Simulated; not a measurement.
(Ga,In)As: Ga5In3As8

A 32-atom cell of (Ga,In)As started in the zinc blende structure, site fractions Ga 0.625, In 0.375, short-range order -0.24 among the nearest mixed sites (0 is random, a negative value favours unlike neighbours), space group P-4m2 at the end, an ordered arrangement that its symmetry holds.

The mixing enthalpy is taken against the end members in the zinc blende type, relaxed in the same cell and mesh.

Calculation: PBE (plane waves to 420 eV, PAW). No spin–orbit coupling; PBE gaps are too small against experiment. Its k-point mesh 3×3×3, Fermi–Dirac width 0.01 eV.

- volume per atom = 25.84 Å³
- As–Ga bonds (within 1.22 times the sum of covalent radii) = 2.511 Å on average, from 2.505 to 2.517 (40)
- As–In bonds (within 1.22 times the sum of covalent radii) = 2.648 Å on average, from 2.635 to 2.656 (24)
- mixing enthalpy per site of the mixed sublattice = 36 meV
- departure of the mean lattice parameter from Vegard's line = under 0.15 %, inside the noise of the relaxations
- PBE gap over the mesh and listed points off it = closed or nearly so

```xyz
32
Lattice="-5.9041 5.9041 5.9313 5.9041 -5.9041 5.9313 5.9041 5.9041 -5.9313" Properties=species:S:1:pos:R:3 pbc="T T T"
Ga     5.9041     2.9970    -2.9656
In     5.9041     0.0000     0.0000
Ga     5.9041    -2.9970     2.9656
Ga     2.9970     5.9041    -2.9656
Ga     0.0000     0.0000     0.0000
In     2.9521     2.9521     0.0012
Ga     2.9071     0.0000     2.9656
Ga     5.9041     2.9970     2.9656
In     2.9521    -2.9521     5.9301
In     0.0000     5.9041     0.0000
Ga     0.0000     2.9071     2.9656
Ga     2.9970     5.9041     2.9656
Ga     0.0000     0.0000     5.9313
In     2.9521     2.9521     5.9325
Ga    -2.9970     5.9041     2.9656
In    -2.9521     2.9521     5.9301
As     1.4112    -1.4112     4.4174
As     7.3900     1.4859     1.6243
As     1.4859     4.4183    -1.6243
As    -1.4112     1.4112     4.4174
As     1.4112     1.4112     1.5139
As     4.4929     4.4929     1.5139
As     4.4183     1.4859     4.3070
As    -4.4929     4.4929     4.4174
As    -1.4859     4.4183     1.6243
As     1.4859     7.3900     1.6243
As     1.4859     4.4183     4.3070
As     4.4929    -4.4929     4.4174
As     1.4112     1.4112     7.4452
As     4.4929     4.4929    -4.4174
As     4.4183     1.4859    -1.6243
As     4.4183    -1.4859     1.6243
```
